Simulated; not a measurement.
Rocksalt MgSe under load (distorted to space group R-3m), r2SCAN with spin-orbit coupling, rigid bands. Condition of this run: uniaxial stress along [111] of 2 GPa (compression positive) (the target of the relaxation). Band gap 2.27 eV, N_c = 1.38e19 cm⁻³ and N_v = 1.70e19 cm⁻³ at 300 K, conductivity masses of 0.309 mₑ (electrons) and 0.620 mₑ (holes), both averaged over directions. Under this stress the holes are much lighter along [111] than across it. Take k_BT = 0.02585 eV.

Task: Find the intrinsic carrier density and the intrinsic Fermi level.

Result: n_i = √(N_c N_v) exp(−E_g/2k_BT) = 1.53e19 × exp(−43.90) = 1.3e0 cm⁻³. The level lies (k_BT/2) ln(N_v/N_c) = 3 meV from mid-gap (positive towards the conduction band). Each 0.1 eV added to the gap lowers n_i by a factor of 6.9.

Task: What thermal injection velocity √(2k_BT/πm) limits a ballistic channel?

Result: 9.68e6 cm/s for electrons and 6.83e6 cm/s for holes, a ratio of √(m_h/m_e) = 1.42, for dilute carriers and the averaged masses. Holes are faster than this along [111] and slower across it.

Task: A film of it is 2 nm thick. Estimate the confinement energies in an infinite well.

Result: ħ²π²/(2m t²) = 0.376 eV·nm²/(m/mₑ × t²) gives 304 meV for electrons and 152 meV for holes, so the gap would widen to about 2.73 eV. Finite barriers and nonparabolic bands lower this, and with several valleys or bands the heaviest mass along the normal sets the lowest level, not this average.

Rigid bands with the computed gap; masses take one relaxation time for all states.
